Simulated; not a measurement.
Model: alpha-Al2O3(0001), fully hydroxylated, (sqrt3 x sqrt3)R30 cell, 3 oxygen layers, lowest OH layer fixed; cell 8.3 x 8.3 Å at 120°; about 4 Å thick over its heavy atoms, 18 atoms held. Level of theory: PBE-D3(BJ) (plane waves to 420 eV, PAW). Sampling: 1x1x1 k points. The slab states were run without spin polarisation. No spin-orbit coupling. A thicker slab, a larger cell or a denser mesh can move such energies by a tenth of an eV or more. Energies are static: no zero-point or thermal part. Relaxed states are local minima reached from one prepared geometry each.

One H2O a cell is brought to the surface left by an earlier step (SnCl4 exchanges a ligand with a surface O-H group and HCl forms), after HCl has left. Relaxed result near the molecule:

```
atom     x (Å)   y (Å)  z (Å)
------  ------  ------  -----
O(0)    -6.399   5.431  6.131
O(1)    -1.669   2.807  6.135
O(2)    -4.078  -1.273  6.179
O(3)    -3.913   4.174  6.200
O(4)    -6.275   0.026  6.147
O(5)    -1.540   0.033  6.147
O(7)    -4.010   1.493  6.116
O(8)    -6.476   2.773  6.369
H(48)   -6.399   5.242  7.091
H(50)   -3.103  -1.299  6.232
H(52)   -5.956   0.142  7.063
H(53)   -1.576   0.130  7.143
H(54)   -1.639   4.960  7.080
H(55)   -4.344   2.169  5.483
H(56)   -7.117   2.916  7.089
Sn(a0)  -4.442   2.991  7.723
Cl(a2)  -5.159   1.022  8.941
Cl(a3)  -5.906   4.427  8.978
Cl(a4)  -2.522   3.403  9.099
O(b0)   -1.976   0.166  8.748
H(b1)   -1.839   1.066  9.101
H(b2)   -2.942   0.042  8.835
```

### Question
What is the adsorption energy against the free H2O and the slab before, and how much of it is dispersion?

### Answer
-0.67 eV (negative: bound); the D3 term gives -0.21 eV of it. Hydrogen-bond contacts: O(b0)...H(53) 1.65 Å.
